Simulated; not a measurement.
# Defect calculation: Rh vacancy + Ir on the Rh site (V_Rh+Ir_Rh) in fcc Rh

The numbers are results of PBE, PAW (plane waves to 420 eV), not measurements. Set-up: 32-site cell; 6×6×6 shifted k-points; start: the Rh site; Rh 2.71 Å away; no spin–orbit coupling; finite-size errors of tenths of an eV; the relaxation kept the symmetry of the starting site; relaxed from one start, so a lower configuration may exist.

Neighbours after relaxation, in Å: of the emptied site: Rh 2.68, Rh 2.68, Rh 2.68, Rh 2.68, Rh 2.69, Rh 2.69, Rh 2.69, Rh 2.69 (the shell may go on); of the Ir atom: Rh 2.69, Rh 2.69, Rh 2.69, Rh 2.69, Rh 2.70, Rh 2.70, Rh 2.70, Rh 2.71 (the shell may go on).

Formation energies E_f are those of the neutral cell. Chemical conditions: host crystal and elements as references (Δμ(Rh) = 0.00 eV, Δμ(Ir) = 0.00 eV; Ir taken from its element, since no compound that bounds it was computed at this level; only phases computed here count, gases as isolated molecules at 0 K). Reference phases: Ir: fcc Ir, Rh: fcc Rh.

The name describes the start; the neighbours show where the atoms ended.

```csv
charge,moment (μB),point group,largest move off a lattice site (Å),"E_f, host crystal and elements as references (eV)"
0,not spin-polarised,C2v,0.03,1.70
```

Point groups are those of the whole cell at tolerances of 0.03 and 0.1 Å ("near" where only the looser one holds); none is given for unsettled states.

All states together cost around 40 core-minutes (rough).
